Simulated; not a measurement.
# C: element substitutions

Base system: C in the diamond structure (space group Fd-3m, No. 227; a = 3.560 Å).

Each row replaces one element on all its sites; the cell is relaxed with the diamond structure (Fd-3m) kept, so that symmetry fixes the atoms' positions in it. All runs are without spin polarisation.

The values are results of Kohn–Sham DFT with the r2SCAN functional, run with PAW and 500 eV plane waves, spin-orbit coupling left out, not measurements.

| change | shortest interatomic distance | density |
|---|---|---|
| base | 1.542 Å | 3.54 g/cm³ |
| C → Au | 2.631 Å | 11.67 g/cm³ |
| C → Be | [?] | 1.00 g/cm³ |
| C → S | 2.493 Å | 2.23 g/cm³ |
| C → P | 2.351 Å | [?] |

Question: Some entries are withheld; estimate them.

Answer: 
- C → Be, shortest interatomic distance: 2.135 Å
- C → P, density: 2.57 g/cm³

Whether these cells are dynamically stable was not tested. As relaxed here, Au, Be, S and P are hypothetical phases, not in the database extracts checked.
